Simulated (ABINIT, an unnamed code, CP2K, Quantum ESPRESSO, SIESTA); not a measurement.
# YB2 (P6/mmm, 3 atoms in the cell) computed with different codes at matched settings

Self-consistent single point.

```
CELL_PARAMETERS angstrom
      3.30084     0.00000     0.00000
     -1.65042     2.85861     0.00000
      0.00000     0.00000     3.86250
ATOMIC_POSITIONS crystal
  Y  0.00000 0.00000 0.00000
  B  0.33333 0.66667 0.50000
  B  0.66667 0.33333 0.50000
```

All programs got the same cell, k-point mesh and kind of occupations (in the unnamed code's words: kpoints.mp_grid.grid = 8 8 6; scf.occupations.method = fermi_dirac; scf.occupations.width = 0.1 eV); potentials, basis and cutoffs are each program's usual ones.

```tsv
code	model	pressure (GPa)	k-points	cutoff
Quantum ESPRESSO	PBEsol, PSlibrary ultrasoft (PBE) pseudopotentials	-3.78	40	50 Ry
unnamed code	PBEsol, PAW files made with PBE	-4.52	40	420 eV
CP2K	PBEsol, GPW, DZVP-MOLOPT-SR-GTH basis, GTH-PBE potentials (GTH_POTENTIALS)	-2.94	196	grid 500 Ry
SIESTA	GGA PBEsol, numerical atomic orbitals DZP, PseudoDojo PBEsol standard norm-conserving potentials (rewritten from UPF to PSML)	-5.14	223	grid 400 Ry
ABINIT	PBEsol, PAW (JTH v2.0 PBE PAW, files made for PBE)	-4.56	40	20 Ha
```

The spread over the programs that give each value: pressure within 2.20 GPa.

The starting cell comes from a database of computed structures (which also holds hypothetical and non-ambient phases and stackings), without a prior relaxation at this level. On the unnamed code's run: In the base run, with a pressure of about -4 GPa the cell is away from its equilibrium volume at this level.

Why do the programs differ, and what cannot be compared?

Differences of this kind can come from the potentials, where these differ, and from what each basis and cutoff leave unconverged. The zero of total energies and Fermi levels follows the potentials and each program's conventions, so they are not compared here. CP2K and SIESTA use small atom-centred bases, whose incompleteness enters pressures, forces and empty levels differently from a plane-wave cutoff. The unnamed code's pressure is given at a fixed set of plane waves, as the other plane-wave codes print theirs; with its correction for the finite basis it is -4.45 GPa. The programs reduce the same mesh by symmetry to different extents, which changes the work and not the result. In the pressure, CP2K (by 1.58) lies more than 1 GPa from the median of the plane-wave programs.

Left out of this page: GPAW, Elk and FLEUR (not drawn, or without a comparable value).

The unnamed code is a program for electronic structure.

Keys are those of the unnamed code.
